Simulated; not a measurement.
Competing configurations of interstitial Cd in zinc-blende CdSe, charge +2, each relaxed. Neighbours of the defect centre in Å:

A. started at void with 4Cd nearest: Cd 3.00, Cd 3.00, Cd 3.01, Cd 3.01, Se 3.01, Se 3.01, Se 3.01, Se 3.01 (the shell may go on)
B. started at void with 4Se nearest: Se 2.69, Se 2.69, Se 2.69, Se 2.69

Level of theory: PBE, PAW (plane waves to 420 eV). Details: 64-site cell; 2×2×2 shifted k-points; host gap 0.49 eV; charged states image-corrected; energies good to tenths of an eV; flagged in the runs: for some of the defects a strain field that reaches the edge of the cell.

B is the lowest of those found; A lies 0.43 eV above it.
